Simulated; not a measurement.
Start of a relaxation of PtS2 on PtS2 on PtS2 on PtS2 on PtS2 (PtS2 octahedral (1T); facing S atop S, which symmetry holds and which is mostly a maximum against sliding):

```yaml
crystal:
  lattice:
    - [3.54132, 0.00000, 0.00000]
    - [-1.77066, 3.06688, 0.00000]
    - [0.00000, 0.00000, 42.70000]
  atoms:
    - { symbol: S, position: [0.66667, 0.33333, 0.21077] }
    - { symbol: Pt, position: [0.00000, 0.00000, 0.23958] }
    - { symbol: S, position: [0.33333, 0.66667, 0.26838] }
    - { symbol: S, position: [0.33333, 0.66667, 0.34098] }
    - { symbol: Pt, position: [0.66667, 0.33333, 0.36979] }
    - { symbol: S, position: [0.00000, 0.00000, 0.39859] }
    - { symbol: S, position: [0.00000, 0.00000, 0.47119] }
    - { symbol: Pt, position: [0.33333, 0.66667, 0.50000] }
    - { symbol: S, position: [0.66667, 0.33333, 0.52881] }
    - { symbol: S, position: [0.66667, 0.33333, 0.60141] }
    - { symbol: Pt, position: [0.00000, 0.00000, 0.63021] }
    - { symbol: S, position: [0.33333, 0.66667, 0.65902] }
    - { symbol: S, position: [0.33333, 0.66667, 0.73162] }
    - { symbol: Pt, position: [0.66667, 0.33333, 0.76042] }
    - { symbol: S, position: [0.00000, 0.00000, 0.78923] }
```

The numbers are results of PBE+D3(BJ) (plane waves to 420 eV, PAW), not measurements. No spin–orbit coupling. Its k-point mesh 9×9×1, Fermi–Dirac width 0.01 eV. A dipole correction is on.

Held fixed: the whole cell; free forces relaxed under 0.012 eV/Å.

**Question.** What does it relax into, and how much energy is released?

**Answer.** The energy falls by 0.194 eV, and the end has space group P-3m1, which the start had and the run cannot lower; the largest move of an atom within the cell is 0.811 Å (S1).

```yaml
crystal:
  lattice:
    - [3.54132, 0.00000, 0.00000]
    - [-1.77066, 3.06688, 0.00000]
    - [0.00000, 0.00000, 42.70000]
  atoms:
    - { symbol: S, position: [0.66667, 0.33333, 0.19179] }
    - { symbol: Pt, position: [0.00000, 0.00000, 0.22088] }
    - { symbol: S, position: [0.33333, 0.66667, 0.24988] }
    - { symbol: S, position: [0.33333, 0.66667, 0.33154] }
    - { symbol: Pt, position: [0.66667, 0.33333, 0.36055] }
    - { symbol: S, position: [0.00000, 0.00000, 0.38955] }
    - { symbol: S, position: [0.00000, 0.00000, 0.47100] }
    - { symbol: Pt, position: [0.33333, 0.66667, 0.50000] }
    - { symbol: S, position: [0.66667, 0.33333, 0.52900] }
    - { symbol: S, position: [0.66667, 0.33333, 0.61045] }
    - { symbol: Pt, position: [0.00000, 0.00000, 0.63945] }
    - { symbol: S, position: [0.33333, 0.66667, 0.66846] }
    - { symbol: S, position: [0.33333, 0.66667, 0.75012] }
    - { symbol: Pt, position: [0.66667, 0.33333, 0.77912] }
    - { symbol: S, position: [0.00000, 0.00000, 0.80821] }
```
